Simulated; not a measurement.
**HfO2: pressure series**

Base system: HfO2 in the fluorite structure (space group Fm-3m, No. 225; a = 5.059 Å).

Cell and atoms are relaxed at each pressure.

Method: r2SCAN (plane waves to 500 eV, PAW, scalar-relativistic without spin-orbit coupling), earlier PAW set.

```json
[
 {"pressure (GPa)": "-2", "band gap (eV)": "4.28"},
 {"pressure (GPa)": "-1", "band gap (eV)": "?"},
 {"pressure (GPa)": "0", "band gap (eV)": "4.30"},
 {"pressure (GPa)": "1.8", "band gap (eV)": "4.32"},
 {"pressure (GPa)": "4.2", "band gap (eV)": "4.34"},
 {"pressure (GPa)": "9", "band gap (eV)": "4.38"},
 {"pressure (GPa)": "18", "band gap (eV)": "4.46"}
]
```

Fit E_g = E₀ + αP + βP² to the rows shown and predict the withheld row.

Least squares on the printed values gives E₀ = 4.30 eV, α = 9.38 meV/GPa, β = -0.030 meV/GPa² (largest residual 0.00 eV); this predicts 4.29 eV, and the run gives 4.29 eV, in agreement.

Spin-orbit coupling, missing from the scalar runs, can matter with Hf. Load acts through the strain it causes; cell and atoms are relaxed under it. Whether these cells are dynamically stable was not tested. Competing high-pressure phases were not computed. This is not the structure that HfO2 has at room temperature and ambient pressure.

The program is a quantum-chemistry and plane-wave code.
